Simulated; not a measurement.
# KMgF3: stress against strain

KMgF3 (cubic perovskite, Pm-3m, 13.327 Å³/atom at rest, cube axes along x, y and z) under a strain ε along a cube axis (axis z), the other axes held. PBE in a plane-wave DFT program (PAW, default set), 420 eV, 8×8×8 Γ-centred mesh, Fermi-Dirac smearing 0.05 eV; ions are relaxed within the symmetry of each cell. Stress is positive for a compressed cell.

Here s stands for strain and y for stress zz.

```csv
strain (%),stress zz (GPa)
-3.00,?
-1.20,1.56
-0.60,0.76
0.00,0.01
0.60,-0.70
1.20,-1.36
```

Fit y of the 5 rows that show it with a straight line. Means: s 0, y 0.054. About the means, the sum of products is -4.3800 and the sum of squares of s is 3.6000; the slope is their ratio. Least squares gives y = 0.054 - 1.2167·s. Residuals (row less fit): 0.046, -0.024, -0.044, -0.024, 0.046; standard error 0.049 (degrees of freedom: 3). The slope gives the elastic constant C11 = 122 ± 3 GPa.

Estimate the missing y (s = -3.00); what did the run itself give?

y = 0.054 - 1.2167 × (-3.0) = 3.704 GPa. The calculation gives 4.29 GPa, 0.586 GPa above the prediction (10.4 % of the range of y in the table). The row lies outside the fitted rows, so this is an extrapolation. From the scatter of the fitted rows alone, a prediction at this place has a standard error of 0.095 GPa, so the miss is 6.2 times that.

One order more, fitted to all 11 runs of the series, follows each within 0.02, so the miss is the next term of a smooth law. The primitive cell can neither tilt nor turn polar against its symmetry, as such crystals can under strain. Rows are the converged runs of the series near zero and its far end; series whose fitted rows scatter by over a few per cent of the range, as at a crossing or softening among them, aren't shown in this form. Most that stay on the fit to the last digits aren't either.
